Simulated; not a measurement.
Seebeck coefficient (μV/K, mean over directions) of n-type Ta3N5 (Cmcm) against carrier density, the program with PBEsol, rigid bands. Computed gap 1.15 eV; densities at which minority carriers matter at this gap, or further valleys turn the trend, are left out. Conductivity mass 0.42 mₑ (harmonic mean over directions), N_c = 1.4e19 cm⁻³ at 300 K.

```tsv
electron density	300 K	500 K
1e16 cm⁻³	-837	-907
1e17 cm⁻³	…	…
1e18 cm⁻³	…	-510
3e18 cm⁻³	-347	-416
1e19 cm⁻³	-248	-315
3e19 cm⁻³	-164	-225
1e20 cm⁻³	-91	-138
3e20 cm⁻³	-46	-75
1e21 cm⁻³	-18	-54
```

**Question.** Fill in the missing entries.

**Answer.** 
- 1e17 cm⁻³, 300 K: -639
- 1e17 cm⁻³, 500 K: -709
- 1e18 cm⁻³, 300 K: -441

Rigid bands with a gap fixed in temperature, one relaxation time for all states, no polarons or phonon drag, and whether or not such doping can be reached. Spin-orbit coupling is left out; with 5d elements it also splits d-like band edges.

Formula and space group known from diffraction (Crystallography Open Database), not checked to be the room-temperature form: Ta3N5 (Cmcm).
